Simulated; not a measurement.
Start from an 8-atom supercell of ZnCu₂SnSe₄ (space group I-4, No. 82) at its relaxed geometry.

```yaml
crystal:
  lattice:
    - [-2.84950, 2.84950, 5.69111]
    - [2.84950, -2.84950, 5.69111]
    - [5.69900, 0.00000, 0.00000]
  atoms:
    - { symbol: Cu, position: [0.00000, 0.00000, 0.00000] }
    - { symbol: Cu, position: [0.75000, 0.75000, 0.50000] }
    - { symbol: Zn, position: [0.25000, 0.25000, 0.50000] }
    - { symbol: Sn, position: [0.50000, 0.50000, 0.00000] }
    - { symbol: Se, position: [0.63693, 0.10325, 0.52589] }
    - { symbol: Se, position: [0.10325, 0.63693, 0.47411] }
    - { symbol: Se, position: [0.37085, 0.88897, 0.00778] }
    - { symbol: Se, position: [0.88897, 0.37085, 0.99222] }
```

All numbers come from r2SCAN, no spin-orbit coupling, earlier PAW set.

One neutral defect a cell, atoms relaxed at fixed cell.

One change was made to it. Results:

| quantity | base | after |
|---|---|---|
| largest displacement of a host atom from its site in the perfect cell | – | 0.20 Å |
| pressure | 0.0 GPa | -2.3 GPa |

Q: What was done to the base?
(A) Sn on a Cu site (antisite)
(B) Sn vacancy
(C) Sn on a Zn site (antisite)
(D) Cu interstitial (started 2.35 Å from the nearest host atom)

A: B, Sn vacancy. For comparison, the pressure in the other runs: Cu interstitial (started 2.35 Å from the nearest host atom) gives 5.7 GPa; Sn on a Zn site (antisite) gives 5.0 GPa; Sn on a Cu site (antisite) gives 6.0 GPa.

The cell is small, so the values are those of an ordered compound at a high defect concentration; dilute-limit values will differ. The mesh was chosen for an insulator and is coarse for the gapless case. The final runs are not spin-polarised.
